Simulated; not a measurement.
Consider a 20-atom cell of (Ga,Al)2O3 started in the beta-gallia structure, site fractions Ga 0.875, Al 0.125, short-range order 0.00 in the first shell of the mixed sites (0 is random, a negative value favours unlike neighbours), space group Pm at the end. Its start:

```xyz
20
Lattice="0.0000 -3.0562 0.0000 12.0229 0.0000 -2.9521 -0.0063 0.0000 5.8507" Properties=species:S:1:pos:R:3 pbc="T T T"
Ga     1.1370     0.0000     4.4091
Ga     7.0841    -1.5281     2.9007
Ga    10.9954     0.0000    -1.4783
Ga     4.8836    -1.5281    -0.0193
Ga     7.9137     0.0000    -0.1020
Al     1.9012    -1.5281     1.3863
Ga     4.0657     0.0000     2.9816
Ga    10.1566    -1.5281     1.5306
O      1.9455     0.0000     0.2275
O      7.9683    -1.5281    -1.3223
O     10.0805     0.0000     2.7576
O      3.9810    -1.5281     4.2103
O      2.0492     0.0000     2.7413
O      8.0956    -1.5281     1.3083
O      9.9727     0.0000     0.1105
O      3.8404    -1.5281     1.5577
O      5.9383     0.0000     0.0247
O     12.0566    -1.5281    -1.4453
O      6.0190     0.0000     2.8547
O      0.0817    -1.5281     4.3517
```

The mixing enthalpy is taken against the end members in the beta-gallia type (which need not be the stable form of Al2O3), relaxed in the same cell and mesh.

Values marked by level come from PBE (plane waves to 420 eV, PAW); HSE06 (plane waves to 420 eV, PAW). Geometries and values that name no level are of the first. Spin–orbit coupling is left out; PBE gaps are too small against experiment. Its k-point mesh 7×2×4, Fermi–Dirac width 0.01 eV. HSE06 ran on meshes of its own (5×2×3); its edges and gaps are taken over the mesh and over extra points off it, mostly where PBE has its edges.

```tsv
end member	weight	volume per atom (Å³)
Ga2O3	0.875	10.96
Al2O3	0.125	9.65
```

**Question.** Predict the alloy's volume, bond lengths, mixing enthalpy and gap.

**Answer.** volume per atom: 10.77 Å³
Ga–O bonds: 1.949 Å on average, from 1.853 to 2.101 (34)
Al–O bonds: 1.965 Å on average, from 1.881 to 2.060 (6)
mixing enthalpy per site of the mixed sublattice: 2 meV
departure of the mean lattice parameter from Vegard's line: under 0.15 %, inside the noise of the relaxations
PBE gap over the mesh and listed points off it: 2.21 eV
HSE06 gap (5×2×3 mesh): 3.99 eV
